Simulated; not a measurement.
Consider BP in the zinc blende structure (space group F-43m, No. 216).

```yaml
crystal:
  lattice:
    - [0.00000, 2.27424, 2.27424]
    - [2.27424, 0.00000, 2.27424]
    - [2.27424, 2.27424, 0.00000]
  atoms:
    - { symbol: P, position: [0.75000, 0.75000, 0.75000] }
    - { symbol: B, position: [0.00000, 0.00000, 0.00000] }
```

Cartesian axes are those of the cell as printed.

Level of theory: PBE, PAW, 420 eV (without spin-orbit coupling).

Base values:

```
Quantity                                     Value
-----------------------------  -------------------
Valence-band top at Γ          0.00, 0.00, 0.00 eV
Shortest interatomic distance              1.970 Å
Band gap                                   1.25 eV
```

Modification: uniaxial strain ε_xx = −1.91 %, all other strain components held at zero, atoms relaxed at fixed cell.

**Question.** What happens to the valence-band top at Γ, shortest interatomic distance, band gap and stress?

**Answer.** The valence-band top at Γ (three highest levels, from the VBM) changes from 0.00, 0.00, 0.00 eV to 0.00, -0.19, -0.19 eV; the shortest interatomic distance drops by 0.0125 Å to 1.957 Å; the band gap falls by 0.32 eV (1.25 eV → 0.93 eV); the stress (xx, yy, zz, yz, xz, xy; compression positive) comes out as (6.61, 1.53, 1.53, 0.00, 0.00, 0.00) GPa.

Stability against distortions was not tested.
